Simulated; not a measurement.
**HfN, response to strain**

The parent structure is HfN in the rock salt structure (space group Fm-3m, No. 225; a = 4.526 Å; relaxed with 0.1 eV smearing). Axes: x, y, z lie along the cube axes.

Strains are applied to the cell and any free atomic positions relax; under biaxial strain the out-of-plane vector relaxes too.

Method: r2SCAN, PAW, cutoff 500 eV, no SOC.

Candidates:
(a) biaxial strain +1.50 %, plane normal [001], relaxed out of plane
(b) biaxial strain +3.00 %, plane normal [001], relaxed out of plane
(c) biaxial strain +0.50 %, plane normal [001], relaxed out of plane
(d) biaxial strain +2.00 %, plane normal [001], relaxed out of plane
(e) biaxial strain +1.00 %, plane normal [001], relaxed out of plane

Notes on the quantities. energy relative to the base: free energy F.

**Question.** Order them by energy relative to the base, highest first.

**Answer.** (b) biaxial strain +3.00 %, plane normal [001], relaxed out of plane (+39 meV/atom), (d) biaxial strain +2.00 %, plane normal [001], relaxed out of plane (+18 meV/atom), (a) biaxial strain +1.50 %, plane normal [001], relaxed out of plane (+10 meV/atom), (e) biaxial strain +1.00 %, plane normal [001], relaxed out of plane (+4.7 meV/atom), (c) biaxial strain +0.50 %, plane normal [001], relaxed out of plane (+1.2 meV/atom)

No phonon test of stability was made. All final runs are without spin polarisation. An odd electron count without spin: HfN.
